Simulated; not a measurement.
By LDA and PBEsol, the system below comes out a metal.

Here is the system:

```xyz
1
Lattice="2.7251 0.0000 0.0000 0.0000 2.7251 0.0000 1.3626 -1.3626 1.9270" Properties=species:S:1:pos:R:3 pbc="T T T"
Ir     0.0000     0.0000     0.0000
```

Space group of this cell: Fm-3m, fcc (Cu type). The cell is taken as given; by PBEsol its mean pressure is -6.8 GPa.

G/A is the ballistic (Sharvin) conductance of the perfect crystal per area, averaged over 0.1 eV about the Fermi level. The current runs along the normal of the first two printed vectors, the (001) plane. All runs by the program, plane waves and PAW, without spin-orbit coupling; the base is PBEsol.

```tsv
run	mean pressure (GPa)	G/A, both spins (10¹⁵ S/m²)
base	-6.8	2.02
all lengths scaled by 0.98	18.2	___
all lengths scaled by 1.02	-24.7	1.94
lda in place of pbesol	-12.5	___
lengths across the current scaled by 0.98, ions clamped	9.1	___
lengths across the current scaled by 1.02, ions clamped	-19.3	1.95
lengths along the current scaled by 0.97, ions clamped	5.0	2.01
lengths along the current scaled by 1.03, ions clamped	-16.2	2.01
```

Q: What belongs in the gaps?

A: 
- all lengths scaled by 0.98, G/A, both spins (10¹⁵ S/m²): 2.08
- lda in place of pbesol, G/A, both spins (10¹⁵ S/m²): 2.03
- lengths across the current scaled by 0.98, ions clamped, G/A, both spins (10¹⁵ S/m²): 2.10
